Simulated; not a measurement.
Data:

```yaml
crystal:
  lattice:
    - [6.00277, 0.06363, 0.00000]
    - [0.06363, 6.00277, 0.00000]
    - [0.00000, 0.00000, 6.00277]
  atoms:
    - { symbol: Cs, position: [0.00000, 0.00000, 0.00000] }
    - { symbol: Pb, position: [0.50000, 0.50000, 0.50000] }
    - { symbol: Br, position: [0.00000, 0.50000, 0.50000] }
    - { symbol: Br, position: [0.50000, 0.50000, 0.00000] }
    - { symbol: Br, position: [0.50000, 0.00000, 0.50000] }
```

No spin polarisation.

Method: PBE (PAW; 420 eV plane waves; spin-orbit coupling left out), earlier PAW set. Γ-centred 6×6×6 mesh, Fermi–Dirac width 0.05 eV.

Predict the pressure and band gap.

Pressure (mean of the normal stresses, compression positive): 0.0 kbar
Band gap: 1.76 eV

With Pb present, leaving out spin-orbit coupling can change the band edges. The cells carry an imposed strain or load. Stability against distortions was not tested. The cell was made from CsPbBr₃ in the cubic perovskite structure (space group Pm-3m, No. 221) by this change: tensor shear ε_xy = +1.06 %. Many cubic perovskites are stable only at high temperature; tilts and polar distortions were not tested. This is not the structure that CsPbBr3 has at room temperature and ambient pressure.
